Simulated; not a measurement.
Subject: the formation energy of ZrB2 (P6/mmm) from the elements. Reaction: 2 B (R-3m) + Zr (hcp) → ZrB2 (P6/mmm). Negative: the products are lower in energy. The value is per atom of the solid.

ZrB2 (P6/mmm), 3 atoms in the cell, k-point mesh 12×12×10 on the run's own vectors.
```
CELL_PARAMETERS angstrom
      3.17065     0.00000     0.00000
     -1.58533     2.74586     0.00000
      0.00000     0.00000     3.54309
ATOMIC_POSITIONS crystal
  Zr 0.00000 0.00000 0.00000
  B  0.33333 0.66667 0.50000
  B  0.66667 0.33333 0.50000
```

B (R-3m), 12 atoms in the cell, k-point mesh 8×8×8 on the run's own vectors. Conventional cell: a = 4.8986 Å, b = 4.8986 Å, c = 12.5463 Å, α = 90.00°, β = 90.00°, γ = 120.00°.

Zr (hcp, P6₃/mmc), 2 atoms in the cell, k-point mesh 24×24×12 on the run's own vectors. Conventional cell: a = 3.2306 Å, b = 3.2306 Å, c = 5.1778 Å, α = 90.00°, β = 90.00°, γ = 120.00°.

Computed with an electronic-structure code (plane waves, PAW), the program's default PAW set, cutoff 420 eV. The structures are at rest with PBE. Neutral cells; Fermi-Dirac smearing of at most 0.10 eV in the solids, energies taken to zero width. A dispersion term (D3(BJ), or D4 for r2SCAN) was computed beside these levels and is taken off wherever the name lacks it. Static lattices, no vibrational contributions. The structures are the rest points that the relaxations reached, not proven lowest.

Q: What value does PBE give?

A: -1.02 eV/atom, for 2 B (R-3m) + Zr (hcp) → ZrB2 (P6/mmm).

The program is an electronic-structure code.
